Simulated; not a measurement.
# What isotropic strain +1.00 % does to BP

Consider BP in the zinc blende structure (space group F-43m, No. 216; a = 4.548 Å).

The change: every lattice vector is stretched by 1.00 %; the atoms relax in the strained cell.

Calculations: PBE, no spin-orbit coupling. Γ-centred 12×12×12 mesh, Fermi–Dirac width 0.05 eV.

The volume per atom rises by 0.36 Å³, from 11.76 Å³ to 12.12 Å³ and the space group stays F-43m (No. 216). The shortest interatomic distance rises by 0.020 Å, from 1.969 Å to 1.989 Å and the energy grows by 5.2 meV/atom. The pressure drops by 4.57 GPa to -4.56 GPa and the band gap rises by 0.04 eV to 1.29 eV. The gap character stays indirect, Γ → Γ–X (83 % along) and the smallest direct gap drops by 0.04 eV to 3.35 eV. The mean gap deformation potential ΔEg/Δln V comes out as +1.4 eV and the electron mass is still 1.3 mₑ along k, 0.23 mₑ across (off the special points).

Final structure:

```
BP
1.0
    0.00000     2.29692     2.29692
    2.29692     0.00000     2.29692
    2.29692     2.29692     0.00000
B P
1 1
Direct
  0.00000   0.00000   0.00000
  0.25000   0.25000   0.25000
```

Cost of the whole job for the changed cell (relaxation, final SCF and bands): about 10 core-seconds (a rough figure).

Masses are band curvatures over ±0.01 Å⁻¹ around the edge. Along k means along the line from Γ to the band edge. Stability against distortions was not tested.
